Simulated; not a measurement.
**H-capped wurtzite ZnO nanowire along [0001], 12 atoms a period besides the caps**

Levels: PBE (plane waves to 420 eV, PAW); r2SCAN (plane waves to 500 eV, PAW); the program with HSE06. Unmarked values and the geometry are of the first. Mesh 1×1×6. No spin polarisation. Isolated but for its images some 11 Å away. An idealised model, cut from the bulk lattice. Symmetry and one short period hold its shape; lower forms weren't sought. HSE06 ran on a 1×1×4 mesh and at PBE's edge points. Buckling under compression is shut out by symmetry and the short period.

| Property | Result |
|---|---|
| period along the axis (24 atoms) | 5.052 Å |
| largest distance between nuclei across the axis | 7.14 Å |
| energy over the bulk wurtzite ZnO and H2 molecule | +164 meV per atom other than the caps |
| PBE gap | 4.83 eV, indirect, from Γ to k = 0.312 × 2π/c |
| electron mass along the axis (PBE) | 1.1 mₑ |
| hole mass along the axis (PBE) | 7.9 mₑ |
| valence and conduction edges under the vacuum level (PBE) | 6.91 and 2.08 eV |
| r2SCAN gap at this geometry | 5.33 eV |
| HSE06 gap at this geometry | 6.28 eV |
| axial stiffness dF/dε | 35 nN |

```yaml
crystal:
  lattice:
    - [17.00000, 0.00000, 0.00000]
    - [0.00000, 18.00000, 0.00000]
    - [0.00000, 0.00000, 5.05170]
  atoms:
    - { symbol: Zn, position: [0.38780, 0.43882, 0.99365] }
    - { symbol: O, position: [0.40649, 0.44901, 0.39142] }
    - { symbol: Zn, position: [0.38780, 0.56118, 0.49365] }
    - { symbol: O, position: [0.40649, 0.55099, 0.89142] }
    - { symbol: Zn, position: [0.50000, 0.37764, 0.49365] }
    - { symbol: O, position: [0.50000, 0.39802, 0.89143] }
    - { symbol: Zn, position: [0.50000, 0.62236, 0.99365] }
    - { symbol: O, position: [0.50000, 0.60198, 0.39143] }
    - { symbol: Zn, position: [0.61220, 0.43882, 0.99365] }
    - { symbol: O, position: [0.59351, 0.44901, 0.39142] }
    - { symbol: Zn, position: [0.61220, 0.56118, 0.49365] }
    - { symbol: O, position: [0.59351, 0.55099, 0.89142] }
    - { symbol: H, position: [0.31812, 0.40083, 0.84765] }
    - { symbol: H, position: [0.36261, 0.42508, 0.48473] }
    - { symbol: H, position: [0.31812, 0.59917, 0.34765] }
    - { symbol: H, position: [0.36261, 0.57492, 0.98473] }
    - { symbol: H, position: [0.50000, 0.30164, 0.34767] }
    - { symbol: H, position: [0.50000, 0.35016, 0.98472] }
    - { symbol: H, position: [0.50000, 0.69836, 0.84767] }
    - { symbol: H, position: [0.50000, 0.64984, 0.48472] }
    - { symbol: H, position: [0.68188, 0.40083, 0.84765] }
    - { symbol: H, position: [0.63739, 0.42508, 0.48473] }
    - { symbol: H, position: [0.68188, 0.59917, 0.34765] }
    - { symbol: H, position: [0.63739, 0.57492, 0.98473] }
```
